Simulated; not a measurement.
```yaml
crystal:
  lattice:
    - [4.06518, 0.00000, 0.00000]
    - [-2.03259, 3.52055, 0.00000]
    - [0.00000, 0.00000, 13.34072]
  atoms:
    - { symbol: Ge, position: [0.00000, 0.00000, 0.99959] }
    - { symbol: Ge, position: [0.00000, 0.00000, 0.18791] }
    - { symbol: Ge, position: [0.66667, 0.33333, 0.25057] }
    - { symbol: Ge, position: [0.66667, 0.33333, 0.43693] }
    - { symbol: Ge, position: [0.33333, 0.66667, 0.49959] }
    - { symbol: Ge, position: [0.33333, 0.66667, 0.68791] }
    - { symbol: Ge, position: [0.66667, 0.33333, 0.75057] }
    - { symbol: Ge, position: [0.66667, 0.33333, 0.93693] }
```

The numbers are results of PBE (plane waves to 420 eV, PAW), not measurements. Spin–orbit coupling is left out; PBE gaps are too small against experiment. Its k-point mesh 12×12×3, Fermi–Dirac width 0.01 eV.

Which polytype is this, and how does it compare with the cubic form?

Ge 4H (hchc), stacking ACBC, hexagonality 50 %, space group P6_3/mmc (a stacking that need not occur in nature); +8.4 meV/atom against 3C, layer spacing over a = 0.8204 (ideal 0.8165).
